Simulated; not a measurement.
SnSeS (P3m1, No. 156; start mp-1218912): smallest direct gap on the k points sampled by level of theory

No measured value is used here.

| level (code) | value (eV) |
|---|---|
| LDA | 1.01 |
| PBEsol+SOC | 1.08 |
| r²SCAN+SOC | 1.59 |
| HSE06+SOC | 1.96 |
| PBE0 | 2.69 |
| r²SCAN0 | 2.95 |

Computed values are for a static lattice. Levels without +SOC have no spin–orbit coupling; where heavier elements are present it shifts gaps, mostly down, and can invert bands.  Values are at the PBE-D3(BJ) cell. Cutoffs and k meshes differ between the levels. The program's density-functional and Hartree–Fock values are scalar-relativistic unless marked +SOC, with PAW data made under PBE.

A start named mp-… is a Materials Project structure, which can be a computed phase never made.

The program is a quantum-chemistry and plane-wave code.
